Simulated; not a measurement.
F on the O site in monoclinic HfO2. Calculation: PBE, PAW (plane waves to 420 eV).

Input file:

Input:
```yaml
crystal:
  lattice:
    - [10.32304856, 0.0, 0.003432]
    - [0.0, 10.42401756, 0.0]
    - [-1.80010936, 0.0, 10.55247386]
  atoms:
    - { symbol: Hf, position: [0.1346146522, 0.0257627555, 0.10569245] }
    - { symbol: Hf, position: [0.1337290953, 0.2248618139, 0.351804608] }
    - { symbol: Hf, position: [0.3627524221, 0.2712192917, 0.1453494794] }
    - { symbol: Hf, position: [0.3627844154, 0.4780305735, 0.3961462617] }
    - { symbol: F, position: [0.0282835283, 0.0835600029, 0.4247876799] }
    - { symbol: O, position: [0.0380522542, 0.1623761358, 0.1780893998] }
    - { symbol: O, position: [0.2201613612, 0.3690049808, 0.4847521544] }
    - { symbol: O, position: [0.2253024327, 0.3784727661, 0.237947653] }
    - { symbol: O, position: [0.2733688029, 0.1176588369, 0.2575446979] }
    - { symbol: O, position: [0.2751322677, 0.1278014923, 0.0114356796] }
    - { symbol: O, position: [0.4658838235, 0.3351499619, 0.3253175266] }
    - { symbol: O, position: [0.4660513873, 0.4150406075, 0.0755388612] }
    - { symbol: Hf, position: [0.1358032576, 0.0183528696, 0.6081624891] }
    - { symbol: Hf, position: [0.1386097109, 0.2290268461, 0.8543847619] }
    - { symbol: Hf, position: [0.362272072, 0.2722716126, 0.6456583947] }
    - { symbol: Hf, position: [0.3613487865, 0.4782028058, 0.8955069625] }
    - { symbol: O, position: [0.0330533495, 0.0850082907, 0.9242549257] }
    - { symbol: O, position: [0.0394248405, 0.164247891, 0.674714836] }
    - { symbol: O, position: [0.2241309787, 0.3718166103, 0.9888392066] }
    - { symbol: O, position: [0.2247951143, 0.3793338177, 0.7387641248] }
    - { symbol: O, position: [0.2746286045, 0.1211256293, 0.7618587195] }
    - { symbol: O, position: [0.2712682298, 0.1269055767, 0.5146437177] }
    - { symbol: O, position: [0.4673191047, 0.3355654928, 0.825898715] }
    - { symbol: O, position: [0.4665213816, 0.4144112895, 0.576587319] }
    - { symbol: Hf, position: [0.1386278715, 0.5210037534, 0.104231545] }
    - { symbol: Hf, position: [0.1350895511, 0.7235299127, 0.3543934453] }
    - { symbol: Hf, position: [0.3617838902, 0.7707534519, 0.1461439954] }
    - { symbol: Hf, position: [0.3666465397, 0.9805600886, 0.3935049959] }
    - { symbol: O, position: [0.0334061739, 0.5861730603, 0.4235293993] }
    - { symbol: O, position: [0.0342723734, 0.664783611, 0.1743658316] }
    - { symbol: O, position: [0.2289129698, 0.8676329893, 0.4879540879] }
    - { symbol: O, position: [0.2242614965, 0.8741228551, 0.2417818174] }
    - { symbol: O, position: [0.2761040862, 0.6218983728, 0.2619356669] }
    - { symbol: O, position: [0.2759247081, 0.628604504, 0.0110787589] }
    - { symbol: O, position: [0.4662108362, 0.8364840343, 0.3260205168] }
    - { symbol: O, position: [0.4669229252, 0.9135605977, 0.0759131598] }
    - { symbol: Hf, position: [0.1385226052, 0.5212372933, 0.604828164] }
    - { symbol: Hf, position: [0.1386689598, 0.728659069, 0.8546654719] }
    - { symbol: Hf, position: [0.3617021266, 0.7718452353, 0.6451204216] }
    - { symbol: Hf, position: [0.3628245891, 0.9782985259, 0.8954658785] }
    - { symbol: O, position: [0.0341036684, 0.5860629819, 0.9249059486] }
    - { symbol: O, position: [0.033432267, 0.6649300385, 0.6747791734] }
    - { symbol: O, position: [0.225051657, 0.870700273, 0.9886451551] }
    - { symbol: O, position: [0.2253617549, 0.878162002, 0.7384628261] }
    - { symbol: O, position: [0.275213175, 0.6209066451, 0.7623074223] }
    - { symbol: O, position: [0.2752634178, 0.6292806611, 0.5111471791] }
    - { symbol: O, position: [0.4659625843, 0.8350845079, 0.8260069125] }
    - { symbol: O, position: [0.466062466, 0.91439728, 0.5764327443] }
    - { symbol: Hf, position: [0.6385046453, 0.0210348381, 0.1038619427] }
    - { symbol: Hf, position: [0.6385663964, 0.2290006914, 0.3545943801] }
    - { symbol: Hf, position: [0.8626733523, 0.2763557997, 0.1430298724] }
    - { symbol: Hf, position: [0.8628233196, 0.4785284625, 0.3953977734] }
    - { symbol: O, position: [0.5337292764, 0.0857525148, 0.4251046548] }
    - { symbol: O, position: [0.534128539, 0.1643520521, 0.174980071] }
    - { symbol: O, position: [0.723848545, 0.3718185696, 0.4883809489] }
    - { symbol: O, position: [0.7254530477, 0.3788175897, 0.2385346108] }
    - { symbol: O, position: [0.7806126232, 0.1195081381, 0.264376257] }
    - { symbol: O, position: [0.7753461527, 0.1281966323, 0.0109205658] }
    - { symbol: O, position: [0.9710539292, 0.3379566972, 0.3237558625] }
    - { symbol: O, position: [0.9655733858, 0.4143425658, 0.0754981232] }
    - { symbol: Hf, position: [0.6370603452, 0.0216732081, 0.6038071212] }
    - { symbol: Hf, position: [0.6379292363, 0.229377959, 0.8544701552] }
    - { symbol: Hf, position: [0.857969137, 0.2704947975, 0.6489967665] }
    - { symbol: Hf, position: [0.8627536327, 0.4790193784, 0.895510718] }
    - { symbol: O, position: [0.5335539226, 0.0858737192, 0.9250801283] }
    - { symbol: O, position: [0.5340867852, 0.1644216646, 0.674995273] }
    - { symbol: O, position: [0.7248273596, 0.3706192722, 0.9880782857] }
    - { symbol: O, position: [0.7248992382, 0.3792720447, 0.7388231346] }
    - { symbol: O, position: [0.775942884, 0.1208187076, 0.7621057871] }
    - { symbol: O, position: [0.7751842879, 0.1230794018, 0.5100643551] }
    - { symbol: O, position: [0.9661766463, 0.3357676803, 0.8249044639] }
    - { symbol: O, position: [0.9714487363, 0.4155134099, 0.5738387865] }
    - { symbol: Hf, position: [0.6371387256, 0.5210086298, 0.1038475679] }
    - { symbol: Hf, position: [0.6386406713, 0.7288036966, 0.3546517463] }
    - { symbol: Hf, position: [0.8622510549, 0.7710504315, 0.1450852957] }
    - { symbol: Hf, position: [0.8579508567, 0.9817476162, 0.392683163] }
    - { symbol: O, position: [0.533932427, 0.5855799255, 0.4235676839] }
    - { symbol: O, position: [0.5332392472, 0.6640523006, 0.1734488141] }
    - { symbol: O, position: [0.7242912055, 0.8706588527, 0.4879623853] }
    - { symbol: O, position: [0.724262872, 0.8791747677, 0.2377350064] }
    - { symbol: O, position: [0.7747057582, 0.620881363, 0.2614290158] }
    - { symbol: O, position: [0.7747161928, 0.6280551735, 0.0116076494] }
    - { symbol: O, position: [0.9629092753, 0.8381139281, 0.3290010964] }
    - { symbol: O, position: [0.9666757164, 0.9145760644, 0.0765446139] }
    - { symbol: Hf, position: [0.6372038037, 0.520952648, 0.6043742936] }
    - { symbol: Hf, position: [0.637443202, 0.7287836088, 0.8534176078] }
    - { symbol: Hf, position: [0.862284465, 0.7706604777, 0.6461690006] }
    - { symbol: Hf, position: [0.8615047739, 0.9780559818, 0.8960371413] }
    - { symbol: O, position: [0.533054973, 0.5852760845, 0.9247203883] }
    - { symbol: O, position: [0.5334088501, 0.6648656838, 0.6736242002] }
    - { symbol: O, position: [0.7238925899, 0.871367133, 0.9887184853] }
    - { symbol: O, position: [0.7240481531, 0.8779271217, 0.7382808631] }
    - { symbol: O, position: [0.7761834911, 0.6211509412, 0.761491643] }
    - { symbol: O, position: [0.7750722763, 0.628299544, 0.5108937584] }
    - { symbol: O, position: [0.9667753202, 0.8349264902, 0.8259352605] }
    - { symbol: O, position: [0.9701834801, 0.9184369917, 0.5747866331] }
  host:
    repeats: [2, 2, 2]
    atoms:
      - { symbol: Hf, position: [0.2757368, 0.0428758, 0.2083827] }
      - { symbol: Hf, position: [0.2757368, 0.4571242, 0.7083827] }
      - { symbol: Hf, position: [0.7242632, 0.5428758, 0.2916173] }
      - { symbol: Hf, position: [0.7242632, 0.9571242, 0.7916173] }
      - { symbol: O, position: [0.0671031, 0.1714332, 0.8485061] }
      - { symbol: O, position: [0.0671031, 0.3285668, 0.3485061] }
      - { symbol: O, position: [0.4492, 0.742799, 0.9766588] }
      - { symbol: O, position: [0.4492, 0.757201, 0.4766588] }
      - { symbol: O, position: [0.5508, 0.242799, 0.5233412] }
      - { symbol: O, position: [0.5508, 0.257201, 0.0233412] }
      - { symbol: O, position: [0.9328969, 0.6714332, 0.6514939] }
      - { symbol: O, position: [0.9328969, 0.8285668, 0.1514939] }
basis:
  ecutwfc: 420
  ecutrho_ratio: 4
  xc_grid: 2
kpoints:
  mp_grid: { grid: [2, 2, 2], shift: [0.5, 0.5, 0.5] }
hamiltonian:
  xc: pbe
  dispersion: none
  pseudopotentials: { kind: paw }
total_charge: 1
scf:
  n_extra_bands: 48
  occupations: { method: fermi_dirac, width: 0.01 }
relax:
  f_tol: 0.02
  max_steps: 90
checkpoint:
  write: qp1m0.run
  write_every: 1000
output:
  forces: true
  charged_corrections:
    epsilon:
      - [4.943, 0.0, 0.133]
      - [0.0, 4.947, 0.0]
      - [0.133, 0.0, 4.671]
    static_epsilon:
      - [21.725, 0.0, 1.584]
      - [0.0, 19.883, 0.0]
      - [1.584, 0.0, 16.416]
    defect_position: [0.033552, 0.085717, 0.424253]
```

Log, shortened and rounded:

```
Relaxation: its limit of steps is 90 (relax.max_steps)
WARN dft: RAYON_NUM_THREADS=12 ignored (pool sized by the plan → 12); use --threads N
Pseudopotentials: kind: paw
Pseudopotential: Hf, paw, valence charge 26
Pseudopotential: F, paw, valence charge 7
Pseudopotential: O, paw, valence charge 6
Functional definition: PBE
Crystal: 96 atoms, lattice volume = 1135.591 Å³
Basis set: ecut = 420 eV, 22165 PW (Γ), exchange–correlation on 144×144×144 points (8 copies of the dense FFT grid, shifted against one another)
Bands: 656, of which v1, the nominal top of the filled ones, is band 608 counted from 1 (607 counted from 0)
Symmetry: 1 space group operations
Space group: P1 (ITA 1), of the structure as read, at distance tolerance 1.0e-4 Å
k-points: 4 of 8 (time reversal used)
Initial density: superposition of atomic densities (neutral atoms scaled as one to the charged cell's electrons …
Initial wavefunctions: pseudopotential atomic-orbital guess
Eigensolver: davidson
Functional: x = pbe(κ = 0.804, μ = 0.219515), c = pbe(β = 0.066725)
SCF iter   1: F=—  HF=-539829.402872 eV  |F-HF|=—  |Δ(HF+E_count)|=         —  Δρ=5.02e-3  dr2=2.33e-1  ethr=1.77e-3  ⟨swp⟩=4.0  Hψ=8590  notcnv=0  defer=108
all-band conjugate gradients solve this SCF's bands
preconditioner: auto → Resta (q_TF=auto, 2.760 Å⁻¹)
SCF iter   2: F=—  HF=-539829.346024 eV  |F-HF|=—  |Δ(HF+E_count)|=   5.68e-2  Δρ=2.35e-3  dr2=5.31e-2  ethr=1.92e-5  ⟨swp⟩=2.0  Hψ=5697  notcnv=0  defer=167
SCF iter   3: F=—  HF=-539829.330863 eV  |F-HF|=—  |Δ(HF+E_count)|=   1.52e-2  Δρ=9.41e-4  dr2=1.27e-2  ethr=4.36e-6  ⟨swp⟩=3.5  Hψ=4921  notcnv=0  defer=167
SCF iter   4: F=—  HF=-539829.327241 eV  |F-HF|=—  |Δ(HF+E_count)|=   3.62e-3  Δρ=3.76e-4  dr2=1.71e-3  ethr=1.04e-6  ⟨swp⟩=2.0  Hψ=4914  notcnv=0  defer=167
SCF iter   5: F=—  HF=-539829.330726 eV  |F-HF|=—  |Δ(HF+E_count)|=   3.48e-3  Δρ=2.49e-4  dr2=6.94e-4  ethr=1.40e-7  ⟨swp⟩=2.0  Hψ=5052  notcnv=0  defer=167
SCF iter   6: F=—  HF=-539829.330584 eV  |F-HF|=—  |Δ(HF+E_count)|=   1.42e-4  Δρ=5.72e-5  dr2=5.46e-5  ethr=5.71e-8  ⟨swp⟩=2.0  Hψ=4885  notcnv=0  defer=167
SCF iter   7: F=—  HF=-539829.330634 eV  |F-HF|=—  |Δ(HF+E_count)|=   5.08e-5  Δρ=3.04e-5  dr2=1.11e-5  ethr=4.49e-9  ⟨swp⟩=2.0  Hψ=4885  notcnv=0  defer=167
SCF iter   8: F=-539829.330640 eV  HF=-539829.330643 eV  |F-HF|=3.94e-6  |Δ(HF+E_count)|=   9.09e-6  Δρ=2.27e-5  dr2=4.62e-6  ethr=8.22e-10  ⟨swp⟩=4.0  Hψ=8461  notcnv=0
[...]
  atom  37  Hf    -0.00071989     0.00025963     0.00109803
  atom  38  Hf    -0.00053038     0.00055733    -0.00060592
  atom  39  Hf    -0.00065946     0.00027139    -0.00034684
  atom  40  Hf    -0.00065089     0.00002600    -0.00064174
  atom  41  O      0.00093544     0.00004083     0.00038987
  atom  42  O     -0.00005582    -0.00041577     0.00085812
  atom  43  O      0.00093325    -0.00052486    -0.00015373
  atom  44  O      0.00126465    -0.00027951     0.00208411
  atom  45  O     -0.00030891     0.00029659     0.00046230
  atom  46  O      0.00006026    -0.00003697     0.00024896
  atom  47  O     -0.00028602    -0.00019592     0.00007445
  atom  48  O      0.00068617    -0.00047861    -0.00027941
  atom  49  Hf     0.00093026     0.00028212     0.00044311
  atom  50  Hf    -0.00144577    -0.00087120     0.00112967
  atom  51  Hf     0.00013902    -0.00095720     0.00169881
  atom  52  Hf     0.00048481     0.00075373    -0.00025707
  atom  53  O     -0.00123083    -0.00106579    -0.00050225
  atom  54  O      0.00001649    -0.00002065    -0.00015260
  atom  55  O     -0.00076507     0.00117911     0.00043264
  atom  56  O     -0.00091194     0.00100370    -0.00036724
  atom  57  O     -0.00135666    -0.00117415    -0.00043876
  atom  58  O      0.00001715    -0.00003624    -0.00099829
  atom  59  O     -0.00228636     0.00108339    -0.00115063
  atom  60  O      0.00128579     0.00012878     0.00098712
  atom  61  Hf    -0.00062899    -0.00017875     0.00029508
  atom  62  Hf     0.00022748    -0.00010118    -0.00136631
  atom  63  Hf     0.00100650    -0.00105093    -0.00015873
  atom  64  Hf     0.00013598    -0.00160043    -0.00112211
  atom  65  O     -0.00087206    -0.00046417     0.00044288
  atom  66  O     -0.00049173     0.00033412     0.00108121
  atom  67  O     -0.00049289     0.00075462     0.00006812
  atom  68  O     -0.00119054     0.00039724     0.00099133
  atom  69  O      0.00040500    -0.00051296     0.00021110
  atom  70  O      0.00069429    -0.00023389    -0.00113672
  atom  71  O      0.00059512     0.00033078     0.00006073
  atom  72  O      0.00067097     0.00231997     0.00098091
  atom  73  Hf     0.00091385    -0.00067223    -0.00056071
  atom  74  Hf     0.00081560     0.00036454     0.00176129
  atom  75  Hf    -0.00052814     0.00242361     0.00096814
  atom  76  Hf    -0.00356384    -0.00838403     0.00130545
  atom  77  O      0.00013269     0.00031353    -0.00041767
  atom  78  O     -0.00047620    -0.00001404    -0.00027725
  atom  79  O     -0.00055322     0.00088587     0.00003414
  atom  80  O     -0.00095918    -0.00076955    -0.00094712
  atom  81  O     -0.00069059     0.00027658    -0.00049774
  atom  82  O     -0.00024664     0.00034386    -0.00054281
  atom  83  O      0.00040424    -0.00415239    -0.00193260
  atom  84  O      0.00033713    -0.00013631    -0.00018287
  atom  85  Hf     0.00033963    -0.00117388     0.00020548
  atom  86  Hf     0.00108256     0.00046935    -0.00005339
  atom  87  Hf     0.00115270     0.00223449    -0.00289900
  atom  88  Hf    -0.00063355     0.00010598    -0.00041088
  atom  89  O      0.00035606    -0.00027042    -0.00010822
  atom  90  O     -0.00060476     0.00036991     0.00051924
  atom  91  O      0.00033037    -0.00039448     0.00001442
  atom  92  O      0.00097064     0.00024073    -0.00006781
  atom  93  O     -0.00058549     0.00002245     0.00009383
  atom  94  O      0.00007599     0.00116986    -0.00072661
  atom  95  O     -0.00001209     0.00070626     0.00107019
  atom  96  O     -0.00374688    -0.00248422     0.00679561
  max |Σ_I F_I| component: 7.39e-5 eV/Å
--- Charged-cell corrections in eV (Makov–Payne, q = +1.000 e, ε = [[21.725, 0.000, 1.584], [0.000, 19.883, 0.000], [1.584, 0.000, 16.416]]) ---
  F (periodic)     = -539830.708055  (uncorrected; the corrections below are reported, never added to it)
  E_corr1          = +0.101584  (monopole, q²α_M/2ε̄L, of the cell on which ε is isotropic)
  F Makov-Payne    = -539830.606471  (F + E_corr1; no measured alignment; for a localised charge, not one spread in a band: unchecked)
  no potential alignment in this run, which stands beside a crystal …
--- Band table (eV) ---
--- Relaxed structure (6 steps of the walk, 6 accepted, 0 SCFs on fresh bases) ---
  F+E_penalty+E_count = -539830.70805479 eV   max|allowed force component| = 1.219e-2 eV/Å
  atoms:
    - { symbol: Hf, position: [0.138131, 0.020883, 0.103549] }
    - { symbol: Hf, position: [0.145065, 0.238467, 0.348592] }
    - { symbol: Hf, position: [0.364468, 0.270647, 0.144103] }
    - { symbol: Hf, position: [0.364201, 0.480543, 0.396850] }
    - { symbol: F, position: [0.027655, 0.087182, 0.420439] }
    - { symbol: O, position: [0.033960, 0.161541, 0.178192] }
    - { symbol: O, position: [0.226076, 0.374334, 0.487823] }
    - { symbol: O, position: [0.224116, 0.377264, 0.238579] }
    - { symbol: O, position: [0.277207, 0.121782, 0.261050] }
    - { symbol: O, position: [0.275942, 0.128311, 0.011275] }
    - { symbol: O, position: [0.465848, 0.335809, 0.325477] }
    - { symbol: O, position: [0.467465, 0.413882, 0.075237] }
    - { symbol: Hf, position: [0.142098, 0.016408, 0.611079] }
    - { symbol: Hf, position: [0.138346, 0.228918, 0.853804] }
    - { symbol: Hf, position: [0.361458, 0.272086, 0.645641] }
    - { symbol: Hf, position: [0.362740, 0.478754, 0.895819] }
    - { symbol: O, position: [0.033660, 0.086626, 0.924332] }
    - { symbol: O, position: [0.034393, 0.162780, 0.671050] }
    - { symbol: O, position: [0.225087, 0.371162, 0.988432] }
    - { symbol: O, position: [0.224494, 0.378303, 0.737660] }
    - { symbol: O, position: [0.275939, 0.119849, 0.761752] }
    - { symbol: O, position: [0.264286, 0.129726, 0.508702] }
    - { symbol: O, position: [0.465742, 0.335174, 0.825272] }
    - { symbol: O, position: [0.466941, 0.414431, 0.576656] }
    - { symbol: Hf, position: [0.137216, 0.522088, 0.103361] }
    - { symbol: Hf, position: [0.137204, 0.729341, 0.354239] }
    - { symbol: Hf, position: [0.361898, 0.770902, 0.146084] }
    - { symbol: Hf, position: [0.362021, 0.978107, 0.395417] }
    - { symbol: O, position: [0.033347, 0.586352, 0.424237] }
    - { symbol: O, position: [0.033180, 0.664376, 0.174822] }
    - { symbol: O, position: [0.221957, 0.873819, 0.488776] }
    - { symbol: O, position: [0.224413, 0.878760, 0.238803] }
    - { symbol: O, position: [0.274567, 0.620644, 0.261622] }
    - { symbol: O, position: [0.275255, 0.628203, 0.011790] }
    - { symbol: O, position: [0.465509, 0.834511, 0.326618] }
    - { symbol: O, position: [0.467001, 0.913931, 0.076713] }
    - { symbol: Hf, position: [0.137764, 0.522271, 0.604331] }
    - { symbol: Hf, position: [0.137957, 0.727871, 0.855215] }
    - { symbol: Hf, position: [0.363918, 0.770173, 0.646525] }
    - { symbol: Hf, position: [0.363754, 0.978022, 0.897572] }
    - { symbol: O, position: [0.033057, 0.585879, 0.925086] }
    - { symbol: O, position: [0.034062, 0.665003, 0.674627] }
    - { symbol: O, position: [0.225075, 0.870926, 0.988914] }
    - { symbol: O, position: [0.225150, 0.878129, 0.739929] }
    - { symbol: O, position: [0.275454, 0.621550, 0.761881] }
    - { symbol: O, position: [0.275622, 0.630426, 0.511389] }
    - { symbol: O, position: [0.466888, 0.835074, 0.826255] }
    - { symbol: O, position: [0.464352, 0.915668, 0.576187] }
    - { symbol: Hf, position: [0.638127, 0.021140, 0.103459] }
    - { symbol: Hf, position: [0.637477, 0.228981, 0.354456] }
    - { symbol: Hf, position: [0.862612, 0.270147, 0.146364] }
    - { symbol: Hf, position: [0.862624, 0.478261, 0.396514] }
    - { symbol: O, position: [0.532749, 0.086082, 0.424688] }
    - { symbol: O, position: [0.534995, 0.164759, 0.173865] }
    - { symbol: O, position: [0.725125, 0.370411, 0.488983] }
    - { symbol: O, position: [0.726369, 0.377293, 0.239002] }
    - { symbol: O, position: [0.775550, 0.118857, 0.262503] }
    - { symbol: O, position: [0.776142, 0.128541, 0.012029] }
    - { symbol: O, position: [0.968174, 0.332932, 0.328134] }
    - { symbol: O, position: [0.967355, 0.412398, 0.076248] }
    - { symbol: Hf, position: [0.636465, 0.022240, 0.605532] }
    - { symbol: Hf, position: [0.637853, 0.229067, 0.854358] }
    - { symbol: Hf, position: [0.863012, 0.270535, 0.645757] }
    - { symbol: Hf, position: [0.862108, 0.477628, 0.895908] }
    - { symbol: O, position: [0.534213, 0.085582, 0.924737] }
    - { symbol: O, position: [0.531809, 0.164025, 0.674202] }
    - { symbol: O, position: [0.724932, 0.371094, 0.988681] }
    - { symbol: O, position: [0.725112, 0.378157, 0.738938] }
    - { symbol: O, position: [0.774579, 0.121803, 0.761376] }
    - { symbol: O, position: [0.775621, 0.126564, 0.511079] }
    - { symbol: O, position: [0.967059, 0.335141, 0.824995] }
    - { symbol: O, position: [0.966941, 0.414428, 0.576109] }
    - { symbol: Hf, position: [0.638923, 0.520783, 0.103962] }
    - { symbol: Hf, position: [0.636166, 0.725414, 0.353342] }
    - { symbol: Hf, position: [0.862506, 0.771229, 0.145226] }
    - { symbol: Hf, position: [0.849827, 0.972213, 0.394097] }
    - { symbol: O, position: [0.534420, 0.584652, 0.425528] }
    - { symbol: O, position: [0.532702, 0.662571, 0.174636] }
    - { symbol: O, position: [0.721837, 0.869610, 0.487785] }
    - { symbol: O, position: [0.722396, 0.876643, 0.238936] }
    - { symbol: O, position: [0.775455, 0.620662, 0.261549] }
    - { symbol: O, position: [0.776174, 0.628251, 0.011643] }
    - { symbol: O, position: [0.966125, 0.839742, 0.325034] }
    - { symbol: O, position: [0.967070, 0.913341, 0.074484] }
    - { symbol: Hf, position: [0.639627, 0.520700, 0.605579] }
    - { symbol: Hf, position: [0.638691, 0.728356, 0.854541] }
    - { symbol: Hf, position: [0.863190, 0.771476, 0.646203] }
    - { symbol: Hf, position: [0.862396, 0.978878, 0.895602] }
    - { symbol: O, position: [0.534330, 0.585420, 0.924277] }
    - { symbol: O, position: [0.534547, 0.664421, 0.674106] }
    - { symbol: O, position: [0.725051, 0.871345, 0.988783] }
    - { symbol: O, position: [0.725001, 0.878727, 0.737984] }
    - { symbol: O, position: [0.776462, 0.621299, 0.761747] }
    - { symbol: O, position: [0.776115, 0.628002, 0.511709] }
    - { symbol: O, position: [0.967609, 0.837166, 0.824296] }
    - { symbol: O, position: [0.965982, 0.916025, 0.571697] }
```
